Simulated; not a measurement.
Consider ZnSe in the zinc blende structure (space group F-43m, No. 216; a = 5.7330 Å). Axes: x, y, z lie along the cube axes.

Computed with plane-wave PAW DFT at the PBE level (unnamed code 420 eV), scalar-relativistic without spin-orbit coupling.

Before the change:

| Item | Result |
|---|---|
| Gap character | direct at Γ |

Perturbation: biaxial strain −1.50 %, plane normal [001], relaxed out of plane (Cartesian); in-plane vectors clamped, the third vector and the atoms free.

Task: Predict the new ratio −ε⊥/ε∥ and gap character.

Result: The ratio −ε⊥/ε∥ is 1.12; the gap character remains direct at Γ.

No phonon test of stability was made. k-point labels follow each cell's own Brillouin zone.
